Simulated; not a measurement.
HfSiO4 (I4₁/amd, No. 141, 12 atoms in the cell; start COD 9000852) was calculated with B3LYP (VWN-RPA form) (PAW).

Run with plane-wave cutoff 460 eV, 6×6×6 k mesh, Fermi–Dirac smearing 0.01 eV, scalar-relativistic PAW data made under PBE.

Cell (measured lattice):

```cif
data_Hf4O16Si4
_chemical_formula_sum 'Hf4 Si4 O16'
_space_group_name_H-M_alt 'I41/amd :1'
_space_group_IT_number 141
_space_group_name_Hall 'I 4bw 2bw -1bw'
_cell_length_a 6.57250
_cell_length_b 6.57250
_cell_length_c 5.96320
_cell_angle_alpha 90.000
_cell_angle_beta 90.000
_cell_angle_gamma 90.000
loop_
_atom_site_label
_atom_site_type_symbol
_atom_site_symmetry_multiplicity
_atom_site_Wyckoff_symbol
_atom_site_fract_x
_atom_site_fract_y
_atom_site_fract_z
_atom_site_occupancy
Hf1 Hf 4 a 0.00000 0.00000 0.00000 1
Si1 Si 4 b 0.00000 0.00000 0.50000 1
O1 O 16 h 0.31550 0.00000 0.06980 1
```
(The calculation used a cell of 12 atoms; values per cell refer to that cell.)

**Question.** Predict the band gap, smallest direct gap on the k points sampled and direct gap at Γ.

**Answer.** 
* **band gap**: 7.53 eV
* **smallest direct gap on the k points sampled**: 7.92 eV
* **direct gap at Γ**: 7.95 eV

Note: the file's cell can be that of a phase stable at another temperature; cell and atoms aren't relaxed at this level (largest force component 0.12 eV/Å, pressure 5.5 GPa).

Spin–orbit coupling is not included.

Static lattice: no zero-point or thermal effects.

It cost very roughly 16 core-minutes of CPU time.
